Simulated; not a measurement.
Step 2 of the relaxation of N interstitial in hcp Os, charge 0: positions (Å) and forces (eV/Å). Level of theory: PBE, PAW (plane waves to 420 eV). 4×4×4 shifted k-points, no spin polarisation. The relaxation began from host sites. No random moves were made, so the site's symmetry is held. Other starts of this defect can end lower.

```
49
Lattice="8.2627 0.0000 0.0000 0.0000 9.5409 0.0000 0.0000 0.0000 8.6930" Properties=species:S:1:pos:R:3:forces:R:3 pbc="T T T"
Os    -0.0744     1.6401     1.1233    1.1251   -0.6862   -0.3495
Os    -0.0073     3.1883     3.2674    0.0407    0.0366   -0.0105
Os     1.3582     0.8024     3.3024    0.2520   -0.0585   -0.8320
Os     1.3757     3.9688     1.0909    0.0336   -0.0274   -0.0436
Os    -0.0198     1.6090     5.4015    0.1414   -0.1756    0.3482
Os     0.0023     3.1741     7.5962   -0.0403   -0.1715    0.0456
Os     1.2727     0.8514     7.5651    0.0467    0.0564    0.1608
Os     1.3674     3.9855     5.4249    0.0043    0.0205    0.0359
Os     0.0023     6.3668     1.0968   -0.0403    0.1715   -0.0456
Os    -0.0198     7.9319     3.2915    0.1414    0.1756   -0.3482
Os     1.3674     5.5554     3.2681    0.0043   -0.0205   -0.0359
Os     1.2727     8.6896     1.1278    0.0467   -0.0564   -0.1608
Os    -0.0073     6.3526     5.4256    0.0407   -0.0366    0.0105
Os    -0.0744     7.9008     7.5697    1.1251    0.6862    0.3495
Os     1.3757     5.5722     7.6021    0.0336    0.0274    0.0436
Os     1.3582     8.7385     5.3905    0.2520    0.0585    0.8320
Os     2.7542     1.7068     1.1273    0.0000    0.0630   -0.1831
Os     2.7542     3.2061     3.2944    0.0000   -0.1952   -0.3387
Os     4.1503     0.8024     3.3024   -0.2520   -0.0585   -0.8320
Os     4.1328     3.9688     1.0909   -0.0336   -0.0274   -0.0436
Os     2.7542     1.6181     5.3919    0.0000   -0.3342    0.8060
Os     2.7542     3.2710     7.5693    0.0000   -1.2165    0.3194
Os     4.2358     0.8514     7.5651   -0.0467    0.0564    0.1608
Os     4.1410     3.9855     5.4249   -0.0043    0.0205    0.0359
Os     2.7542     6.2700     1.1237    0.0000    1.2165   -0.3194
Os     2.7542     7.9228     3.3011    0.0000    0.3342   -0.8060
Os     4.1410     5.5554     3.2681   -0.0043   -0.0205   -0.0359
Os     4.2358     8.6896     1.1278   -0.0467   -0.0564   -0.1608
Os     2.7542     6.3349     5.3986    0.0000    0.1952    0.3387
Os     2.7542     7.8342     7.5657    0.0000   -0.0630    0.1831
Os     4.1328     5.5722     7.6021   -0.0336    0.0274    0.0436
Os     4.1503     8.7385     5.3905   -0.2520    0.0585    0.8320
Os     5.5829     1.6401     1.1233   -1.1251   -0.6862   -0.3495
Os     5.5158     3.1883     3.2674   -0.0407    0.0366   -0.0105
Os     6.8856     0.7896     3.2735    0.0000    0.1330   -0.0594
Os     6.8856     3.9958     1.0895    0.0000   -0.3430   -0.1022
Os     5.5283     1.6090     5.4015   -0.1414   -0.1756    0.3482
Os     5.5062     3.1741     7.5962    0.0403   -0.1715    0.0456
Os     6.8856     0.7931     7.5962    0.0000    0.2461    0.0311
Os     6.8856     3.9828     5.4301    0.0000   -0.1236    0.0940
Os     5.5062     6.3668     1.0968    0.0403    0.1715   -0.0456
Os     5.5283     7.9319     3.2915   -0.1414    0.1756   -0.3482
Os     6.8856     5.5582     3.2628    0.0000    0.1236   -0.0940
Os     6.8856     8.7479     1.0968    0.0000   -0.2461   -0.0311
Os     5.5158     6.3526     5.4256   -0.0407   -0.0366    0.0105
Os     5.5829     7.9008     7.5697   -1.1251    0.6862    0.3495
Os     6.8856     5.5452     7.6035    0.0000    0.3430    0.1022
Os     6.8856     8.7514     5.4195    0.0000   -0.1330    0.0594
N      2.7542     0.0000     0.0000    0.0000    0.0000    0.0000
```

The cell's energy here lies 0.36 eV above the relaxed end, reached after 6 steps.
